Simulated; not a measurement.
# Response to strain in PbTe

Start from PbTe in the rock salt structure (space group Fm-3m, No. 225; a = 6.569 Å). Axes: x, y, z lie along the cube axes.

Strains are applied to the cell and any free atomic positions relax; under biaxial strain the out-of-plane vector relaxes too.

All numbers come from an electronic-structure code, PBE, PAW, cutoff 420 eV, no SOC.

Candidates:
(a) biaxial strain +2.50 %, plane normal [111], relaxed out of plane
(b) biaxial strain +1.25 %, plane normal [111], relaxed out of plane
(c) biaxial strain +2.08 %, plane normal [111], relaxed out of plane

Base values:

| Property | Result |
|---|---|
| Band gap | 0.83 eV |

**Question.** Order them by band gap, highest first.

**Answer.** (b) biaxial strain +1.25 %, plane normal [111], relaxed out of plane (0.70 eV), (c) biaxial strain +2.08 %, plane normal [111], relaxed out of plane (0.62 eV), (a) biaxial strain +2.50 %, plane normal [111], relaxed out of plane (0.58 eV)

Spin-orbit coupling, missing from these runs, strongly narrows the gap of PbTe, so the gaps here are well above what PBE gives with it, and the unstrained one is above the measured gap too. Gaps are Kohn–Sham eigenvalue differences. Stability against distortions was not tested.
